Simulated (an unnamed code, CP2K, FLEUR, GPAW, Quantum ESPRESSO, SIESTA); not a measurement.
**Bi2Pd (I4/mmm, 3 atoms in the cell) computed with different codes at matched settings**

Self-consistent single point.

```
Bi2Pd
1.0
   -1.69334     1.69334     6.62347
    1.69334    -1.69334     6.62347
    1.69334     1.69334    -6.62347
Bi Pd
2 1
Direct
  0.63232   0.63232   0.00000
  0.36768   0.36768   0.00000
  0.00000   0.00000   0.00000
```

All programs got the same cell, k-point mesh and kind of occupations (in the unnamed code's words: kpoints.mp_grid.grid = 9 9 9; scf.occupations.method = fermi_dirac; scf.occupations.width = 0.1 eV); potentials, basis and cutoffs are each program's usual ones.

```tsv
code	model	pressure (GPa)	largest force (eV/Å)	k-points	cutoff
FLEUR	PBEsol, all-electron FLAPW (FLEUR), scalar-relativistic valence	–	0.035	75	Kmax 3.9 1/bohr
unnamed code	PBEsol, PAW files made with PBE	-2.37	0.011	75	420 eV
CP2K	PBEsol, GPW, DZVP-MOLOPT-SR-GTH basis, GTH-PBE potentials (GTH_POTENTIALS)	1.01	0.273	365	grid 500 Ry
GPAW	PBEsol, GPAW PAW datasets PBEsol (made by gpaw-setup)	-2.37	0.014	75	550 eV
Quantum ESPRESSO	PBEsol, PSlibrary PAW (PBE) pseudopotentials	-2.56	0.041	75	50 Ry
SIESTA	GGA PBEsol, numerical atomic orbitals DZP, PseudoDojo PBEsol standard norm-conserving potentials (rewritten from UPF to PSML)	-2.35	0.190	365	grid 350 Ry
```

A dash marks a value that a program does not give, or that is left out as unsure.

The spread over the programs that give each value: pressure within 3.57 GPa; largest force within 0.262 eV/Å.

The starting cell comes from a database of computed structures (which also holds hypothetical and non-ambient phases and stackings), without a prior relaxation at this level. On the unnamed code's run: Spin-orbit coupling is off. Spin polarisation is off.

Problem. Why do the programs differ, and what cannot be compared?

Solution. Differences of this kind can come from the potentials, where these differ, and from what each basis and cutoff leave unconverged. The valence holds different numbers of electrons (FLEUR 46, the unnamed code 48, CP2K 28, GPAW 46, Quantum ESPRESSO 40, SIESTA 48). The zero of total energies and Fermi levels follows the potentials and each program's conventions, so they are not compared here. CP2K and SIESTA use small atom-centred bases, whose incompleteness enters pressures, forces and empty levels differently from a plane-wave cutoff. FLEUR treats all electrons, but the usual bases taken here (sphere radii, linearisation, local orbitals, empty states) were not tested for convergence, so the values are no reference for the others. The unnamed code's pressure is given at a fixed set of plane waves, as the other plane-wave codes print theirs. The programs reduce the same mesh by symmetry to different extents, which changes the work and not the result. In the pressure, CP2K (by 3.39) lies more than 1 GPa from the median of the plane-wave programs. In the force vectors, CP2K (by 0.260) and SIESTA (by 0.177) lie more than 0.08 eV/Å from the median of the plane-wave programs.

Left out of this page: ABINIT (stopped by limits of time or memory); Elk (not drawn, or without a comparable value).

Keys are those of the unnamed code.
